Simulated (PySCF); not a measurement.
PySCF 2.14.0, BP86/def2-svp, df: Ga(Me)2(OH)(HOMe) (CO.[CH3][Ga]([CH3])[OH]), 17 atoms. The geometry is a generated start, not checked to be a minimum at this level.

```json
{
  "task": "energy",
  "method": "bp86",
  "basis": "def2-svp",
  "two_electron_scheme": "density fitting",
  "mol.max_memory": "3000 MB",
  "mf.max_cycle": "100",
  "mf.conv_tol": "1e-09 (default)",
  "mf.grids.level": "3 (default)",
  "basis_functions": "157",
  "grid_points": "199312"
}
```

```xyz
17

Ga     0.2194     0.2406     0.7926
C      1.5162     1.8034     0.6146
H      2.2723     1.6034    -0.1456
H      2.0421     1.9944     1.5508
H      0.9916     2.7216     0.3419
C      0.6721    -1.7136     1.1697
H      1.0078    -1.8494     2.1999
H      1.4731    -2.0631     0.5188
H     -0.1986    -2.3551     1.0181
O     -1.4628     0.7467     1.1235
H     -1.9749     0.6805     1.9197
C     -1.2099    -0.6255    -1.9926
O     -0.3156     0.2831    -1.3675
H     -2.1686    -0.6631    -1.4699
H     -0.7455    -1.6097    -1.9521
H     -1.3652    -0.3358    -3.0362
H     -0.7537     1.1415    -1.2859
```

With the defaults (mf.DIIS = CDIIS, mf.diis = true, mf.diis_damp = 0, mf.init_guess = minao, mf.level_shift = 0, mf.diis_space = 8, mf.damp = 0, mf.diis_start_cycle = 1) it converges in 14 Fock builds. One run each on 2 threads, 1 BLAS thread, with these changes:
- mf.diis_space = 3
- mf.level_shift = 0.1 Hartree
- mf.diis = false
- mf.diis_damp = 0.3
- mf.DIIS = EDIIS
- mf.init_guess = atom
- mf.level_shift = 0.3 Hartree
- mf.damp = 0.3, mf.diis_start_cycle = 4
- mf.level_shift = 1 Hartree

Name the settings that don't reach the solution of the defaults.

No convergence: mf.DIIS = EDIIS; mf.diis = false (the run ends without SCF convergence in 100 cycles). The rest reach the solution of the defaults.

```
setting                                 Fock builds             end
--------------------------------------  -----------  --------------
mf.diis_damp = 0.3                               13   same solution
mf.level_shift = 0.1 Hartree                     13   same solution
the defaults                                     14   same solution
mf.init_guess = atom                             15   same solution
mf.level_shift = 0.3 Hartree                     16   same solution
mf.damp = 0.3, mf.diis_start_cycle = 4           20   same solution
mf.diis_space = 3                                23   same solution
mf.level_shift = 1 Hartree                       36   same solution
mf.DIIS = EDIIS                                 101  no convergence
mf.diis = false                                 101  no convergence
```
